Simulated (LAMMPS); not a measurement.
One boundary with several potentials: a symmetric tilt boundary about [1-10] in Cu (fcc), boundary plane (118) of one grain on (-1-18) of the other, Σ33.

Potentials compared:
- EAM-type AlCu.eam.alloy: classical force field (static), pair style eam/alloy, file AlCu.eam.alloy (LAMMPS); Cai and Ye, Phys Rev B, 54, 8398-8410 (1996)
- EAM-type CuNi.eam.alloy: classical force field (static), pair style eam/alloy, file CuNi.eam.alloy (LAMMPS); Onat and Durukanoglu, J Phys Cond Matt, 26, 035404 (2014)
- EAM-type Cu_mishin1.eam.alloy: classical force field (static), pair style eam/alloy, file Cu_mishin1.eam.alloy (LAMMPS); Mishin, Phys Rev B, 63, 224106 (2001)
- EAM-type smf7: classical force field (static), pair style eam, the elements' _smf7.eam files (smf7) (LAMMPS); Foiles, Phys Rev B 32, 7685 (1985)
- EAM-type universal-3 set of Foiles, Baskes and Daw: classical force field (static), pair style eam, the elements' _u3.eam files (universal-3 set of Foiles, Baskes and Daw) (LAMMPS); Foiles et al, Phys Rev B, 33, 7983 (1986)

| potential | energy | excess volume | lattice constant |
|---|---|---|---|
| EAM-type AlCu.eam.alloy | 0.568 J/m² | 0.18 Å | 3.615 Å |
| EAM-type CuNi.eam.alloy | 0.677 J/m² | 0.24 Å | 3.615 Å |
| EAM-type Cu_mishin1.eam.alloy | 0.649 J/m² | 0.15 Å | 3.615 Å |
| EAM-type smf7 | 0.592 J/m² | 0.17 Å | 3.615 Å |
| EAM-type universal-3 set of Foiles, Baskes and Daw | 0.600 J/m² | 0.16 Å | 3.615 Å |

Caution (row EAM-type CuNi.eam.alloy): the lowest energy was reached by under three starts, so a lower structure may have been missed.
